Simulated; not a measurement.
C interstitial started as a split pair with N in wurtzite GaN: one set of geometries, relaxed with PBE, evaluated (PAW, plane waves to 420 eV, 500 eV under r2SCAN) with PBE, r2SCAN.

Details: 96-site cell; 2×2×2 shifted k-points; start: split with N; charged states image-corrected; finite-size errors of tenths of an eV; relaxed from one start, so a lower configuration may exist; flagged in the runs: a host whose relaxation on this sampling wasn't shown to rest, a strain field that reaches the edge of the cell.

```json
[
 {"quantity": "host gap (eV)", "PBE": "1.71", "r2SCAN": "?"},
 {"quantity": "ε(+2/+1) above the VBM (eV)", "PBE": "0.84", "r2SCAN": "?"},
 {"quantity": "ε(+1/0) above the VBM (eV)", "PBE": "1.59", "r2SCAN": "?"},
 {"quantity": "ε(0/−1) above the VBM (eV)", "PBE": "not bound", "r2SCAN": "not settled"},
 {"quantity": "largest moment on one atom at charge +1 (μB)", "PBE": "0.18", "r2SCAN": "?"},
 {"quantity": "neutral formation energy against graphite (eV)", "PBE": "5.55", "r2SCAN": "?"},
 {"quantity": "carrier at charge −1", "PBE": "level above the conduction-band edge", "r2SCAN": "not settled"}
]
```

Q: Given the lower rungs, what does r2SCAN give?

A: 
- host gap (eV), r2SCAN: 2.12
- ε(+2/+1) above the VBM (eV), r2SCAN: 0.92
- ε(+1/0) above the VBM (eV), r2SCAN: 1.86
- largest moment on one atom at charge +1 (μB), r2SCAN: 0.21
- neutral formation energy against graphite (eV), r2SCAN: 5.42

"Not bound" means that the computed level lies above the host's conduction-band edge, not in the gap. The added electron can still sit partly on the defect in this cell; a shallow level, bound over tens of ångströms, can't be resolved here.

The program is a code for electronic structure.
